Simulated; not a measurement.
# Point defect Sc_Nb in ferroelectric LiNbO3

The numbers are results of PBE, PAW (plane waves to 420 eV), not measurements. A 2×2×1 supercell of 120 sites was used; the energies come from a 2×2×2 Γ-centred sampling of its zone. Site at the start: the Nb site. Energies of charged states are corrected for periodic images (point charge plus alignment at distant sites). Dielectric constants: PBE linear response of the host. Host gap at this level: 3.53 eV. A cell of this size leaves errors of a few tenths of an eV. Levels are measured in PBE's own, too narrow, gap. Spin–orbit coupling is left out. Each state is the lowest found from its start.

Charges from +1 to −2 were run; one beyond them could lie lower near a band edge.

```
charge         moment (μB)  point group  largest move off a lattice site (Å)  image correction with alignment (eV)
------  ------------------  -----------  -----------------------------------  ------------------------------------
+1                     3.0           C1                                 0.30                                 -0.10
0†      not spin-polarised            –                                 0.12                                  0.00
−1†                    1.0            –                                 0.13                                  0.10
−2      not spin-polarised           C3                                 0.14                                  0.23
```

† Not settled in this cell, so no level is given: charge 0: a level filled in part, carriers not clearly localised; charge −1: a level filled in part.

Point groups are those of the whole cell at tolerances of 0.03 and 0.1 Å ("near" where only the looser one holds); none is given for unsettled states.

Starting moments that weren't kept: charge +1 began with 1 μB and ended with 3.0. Charge 0, which has two holes, was run only without spin polarisation; a magnetic state wasn't tried and could lie lower.

Flagged in the runs: a doubtful potential alignment, a host whose relaxation on this sampling wasn't shown to rest, a strain field that reaches the edge of the cell.

All states together cost about 12 core-hours (a rough figure).
